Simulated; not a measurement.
## O on the 1x1 (0001) surface of W2C (cut with top plane 3 W), one in a 1x1 cell, started at the site 'bridge W-W (span 2.9 Å)'

Host crystal: W2C, a metal or without a clear band gap (PBE).

Calculation: PBE (plane waves to 420 eV, PAW).

Slab: 18 atoms, 7.0 Å thick at the start under the adsorbate (thin: gaps and levels are the slab's own); k 6x6x1, smearing 0.1 eV, dipole-corrected; 8 atoms held, the rest relaxed; start symmetry kept, larger cells not searched; no spin, no spin-orbit, no U, no dispersion correction. At the end it is bonded to 3 W. In PBE it is, or lies within 0.03 eV of, the lowest of the starts that converged.

```
Quantity                                                                                                                                                           Value
--------------------------------------------------------------------------------------  --------------------------------------------------------------------------------
adsorption energy against ½ O2(g)                                                                                                                        -109.4 kcal/mol
work function of the top face                                                                                                                                    4.79 eV
change of the work function                                                                                                                                     -0.16 eV
change of the step from the bottom to the top vacuum level, against the clean slab                                                                              -0.14 eV
energy released by relaxation                                                                                                                                    2.69 eV
height of the binding atom over the mean of the host atoms within 0.3 Å of the top one                                                                           1.141 Å
nearest host atoms of the binding atom                                                                                             W at 2.04 Å, W at 2.04 Å, W at 2.04 Å
largest move of a host atom                                                                                                                                       0.05 Å
caution                                                                                 the clean host was not checked against rearrangement in a larger or rattled cell
note                                                                                                     in the relaxation the adsorbate left its starting site by 0.8 Å
cost                                                                                                                                         very roughly 7 core-minutes
```

A negative adsorption energy means that the adsorbate is more stable on the surface than in its reference.
